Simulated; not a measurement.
A structure of (Hf,Ta)N alloy cell HfTa3N4 (rock salt start) off equilibrium:

```xyz
16
Lattice="0.0000 4.4479 4.4487 4.4479 0.0000 4.4487 4.4480 4.4480 0.0000" Properties=species:S:1:pos:R:3 pbc="T T T"
Ta     0.0000     0.0000     0.0000
Ta     2.2240     2.2240     0.0000
Hf     2.2240     0.0000     2.2243
Hf     4.4480     2.2240     2.2243
Ta     0.0000     2.2240     2.2243
Ta     2.2240     4.4480     2.2243
Ta     2.2240     2.2240     4.4486
Ta     4.4480     4.4480     4.4486
N      2.2037     2.2443     2.2243
N      4.4276     4.4683     2.2243
N      4.4480     2.2240     4.4719
N      6.6720     4.4480     4.4719
N      2.2240     4.4480     4.4254
N      4.4480     6.6719     4.4254
N      4.4683     4.4276     6.6730
N      6.6923     6.6516     6.6730
```

Level of theory: PBE (plane waves to 420 eV, PAW). Scalar-relativistic, without spin–orbit coupling; the runs are not spin-polarised. Its k-point mesh 5×5×5, Fermi–Dirac width 0.05 eV.

**Question.** What forces act on the atoms (eV/Å, in the order given), and what is the pressure?

**Answer.** 
```
atom      Fx      Fy      Fz
----  ------  ------  ------
Ta1    0.000   0.000   0.000
Ta2    0.000   0.000   0.000
Hf3    0.000   0.000   0.000
Hf4    0.000   0.000   0.000
Ta5    0.000   0.000   0.000
Ta6    0.000   0.000   0.000
Ta7    0.000   0.000   0.000
Ta8    0.000   0.000   0.000
N9     0.145  -0.145   0.000
N10    0.145  -0.145   0.000
N11    0.000   0.000  -0.160
N12    0.000   0.000  -0.160
N13    0.000   0.000   0.160
N14    0.000   0.000   0.160
N15   -0.145   0.145   0.000
N16   -0.145   0.145   0.000
```

Pressure: -0.30 GPa.
